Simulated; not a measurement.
**TeO2: Te → Cr**

The reference is TeO2 (space group P4_12_12, No. 92; a = 4.9976 Å, c = 7.6539 Å).

It is then changed as follows: every Te is replaced by Cr, then cell and atoms are relaxed.

Calculations: PBE/PAW, without spin-orbit coupling, earlier PAW set. Γ-centred 9×9×13 mesh, Fermi–Dirac width 0.05 eV, for the changed cell.

| quantity | base | changed | shift |
|---|---|---|---|
| volume per atom | 15.93 Å³ | 9.62 Å³ | -6.31 Å³ |
| density | 5.55 g/cm³ | 4.83 g/cm³ | -0.712 g/cm³ |
| space group | P4_12_12 (No. 92) | P4_2/mnm (No. 136) | – |
| band gap | 2.85 eV | zero | – |
| magnetic state | not spin-polarised | ferromagnetic | – |
| largest site moment | 0.00 μB | 1.75 μB | +1.75 μB |

Cost of the whole job for the changed cell (relaxation, final SCF and bands): about 6 core-minutes (a rough figure).

With Te present, leaving out spin-orbit coupling can change the band edges. Stability against distortions was not tested. No Hubbard U is applied and the magnetic state is the run's own (CrO2 ferromagnetic); small cells can't hold the antiferromagnetic order that many such compounds have, so gaps and moments can be off.
